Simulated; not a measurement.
KBr: pressure series

Start from KBr in the rock salt structure (space group Fm-3m, No. 225; a = 6.5491 Å).

Cell and atoms are relaxed at each pressure.

Calculations: PBEsol (PAW, without spin-orbit coupling).

Notes on the quantities. enthalpy: H = E + PV relative to the base's energy.

| change | band gap | electron mass | enthalpy | lattice parameter a |
|---|---|---|---|---|
| base | 4.34 eV | 0.37 mₑ (at Γ) | – | 6.549 Å |
| pressure −2 GPa | 3.85 eV | 0.41 mₑ (at Γ) | -0.48 eV/atom | 7.062 Å |
| pressure −1 GPa | 4.15 eV | 0.38 mₑ (at Γ) | -0.23 eV/atom | 6.724 Å |
| pressure 0.3 GPa | 4.39 eV | 0.36 mₑ (at Γ) | +0.07 eV/atom | 6.509 Å |
| pressure 0.7 GPa | 4.44 eV | 0.36 mₑ (at Γ) | +0.15 eV/atom | 6.460 Å |
| pressure 1.5 GPa | 4.55 eV | 0.35 mₑ (at Γ) | +0.32 eV/atom | 6.378 Å |
| pressure 3 GPa | 4.72 eV | 0.34 mₑ (at Γ) | +0.61 eV/atom | 6.255 Å |
| pressure 5 GPa | 4.92 eV | 0.34 mₑ (at Γ) | +0.98 eV/atom | 6.131 Å |
| pressure 7.5 GPa | 5.12 eV | 0.33 mₑ (at Γ) | +1.42 eV/atom | 6.012 Å |
| pressure 10 GPa | 5.05 eV | 1.2 mₑ along k, 0.38 mₑ across (at X) | +1.83 eV/atom | 5.918 Å |

Load acts through the strain it causes; cell and atoms are relaxed under it. Effective masses come from finite differences of ±0.01 Å⁻¹. Along k means along the line from Γ to the band edge. Stability against distortions was not tested. No other phases were tried under pressure.
